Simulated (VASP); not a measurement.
**KI: transverse stress against strain**

KI (rock salt, Fm-3m, 43.248 Å³/atom and stress up to 0.03 GPa in the relaxed cell, cube axes along x, y and z) under a strain ε along a cube axis (axis z), the other axes held. PBEsol in VASP (plane waves, PAW), 480 eV, 8×8×8 Γ-centred mesh, Gaussian smearing 0.05 eV; ions are relaxed, or left where forces stay under 0.02 eV/Å, within the symmetry of each cell. Stress is positive for a compressed cell.

Here s stands for strain and y for stress xx.

```csv
strain (%),stress xx (GPa)
-1.50,0.02
-1.00,0.00
-0.50,-0.01
0.00,-0.03
0.50,-0.05
1.00,-0.06
1.50,-0.08
3.00,?
```

Fit y of the 7 rows that show it with a straight line. Means: s 0, y -0.030. About the means, the sum of products is -0.23000 and the sum of squares of s is 7.0000; the slope is their ratio. Least squares gives y = -0.030 - 0.0329·s. Residuals (row less fit): 0.001, -0.003, 0.004, 0.000, -0.004, 0.003, -0.001; standard error 0.003 (degrees of freedom: 5). The slope gives the elastic constant C12 = 3.3 ± 0.1 GPa (± standard error of the fit, which holds the terms cut off).

Task: Predict the withheld y at s = 3.00 from the fit, and compare with the calculation.

Result: y = -0.030 - 0.0329 × 3.0 = -0.129 GPa. The calculation gives -0.13 GPa, which the fit meets to the printed digits. The row lies outside the fitted rows, so this is an extrapolation. The scatter of the fitted rows lies at the last printed digit.

Spin-orbit coupling is left out, which can shift these values for the heavy elements here. Rows are the converged runs of the series near zero and its far end, less any whose ions stayed unrelaxed beside relaxed ones; series whose fitted rows scatter by over a few per cent of the range, as at a crossing or softening among them, aren't shown in this form. Most that stay on the fit to the last digits aren't either.
